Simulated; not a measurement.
Consider the formation energy of HfO2 (P4₂/nmc) from the elements. Reaction: Hf (hcp) + O2 (gas) → HfO2 (P4₂/nmc). Negative: the products are lower in energy. The value is per atom of the solid.

HfO2 (P4₂/nmc), 6 atoms in the cell, k-point mesh 10×10×8 on the run's own vectors.
HfO$_{2}$ is taken in the tetragonal space group P4₂/nmc, origin choice 1 (No. 137), Pearson symbol tP6. Lattice parameters: a = b = 3.604 Å, c = 5.264 Å, α = β = γ = 90.00°. Hf on 2a sees 4 O at 2.070 Å and 4 O at 2.419 Å. O on 4d sees 2 Hf at 2.070 Å and 2 Hf at 2.419 Å (tetrahedral). (Neighbours: up to the widest gap in distance over summed covalent radii, below 1.35, at either atom; cation-cation and far metal-metal contacts left out.)

Hf (hcp, P6₃/mmc), 2 atoms in the cell, k-point mesh 24×24×12 on the run's own vectors. Conventional cell: a = 3.2045 Å, b = 3.2045 Å, c = 5.0723 Å, α = 90.00°, β = 90.00°, γ = 120.00°.

An isolated O2 molecule (triplet) in a box of 11 × 11 × 13 Å.

All numbers come from an electronic-structure code, plane waves with PAW, the program's default PAW set, cutoff 420 eV. The structures are at rest with PBE; other levels are single points on them. HSE06 runs on coarser k-point meshes, mended by the PBE difference between the two meshes. Some cells are metallic or hold partly filled levels, where a hybrid on a coarse mesh is less sure. Neutral cells; Fermi-Dirac smearing of at most 0.10 eV in the solids, energies taken to zero width. The lattices are those relaxed with PBE, so at other levels the solids can be strained, which adds to the spread. A dispersion term (D3(BJ), or D4 for r2SCAN) was computed beside these levels and is taken off wherever the name lacks it. Static lattices, no vibrational contributions. The structures are the rest points that the relaxations reached, not proven lowest. Spin-orbit coupling is left out.

Question: Estimate the value that PBE returns for this input.

Answer: -3.41 eV/atom, for Hf (hcp) + O2 (gas) → HfO2 (P4₂/nmc).

Question: What do the other levels give, and how wide is the spread?

Answer: 
```tsv
Method	value (eV/atom)	less PBE
HSE06	-3.59	-0.18
```

The levels span 0.18 eV/atom, from HSE06 (-3.59) to PBE (-3.41).
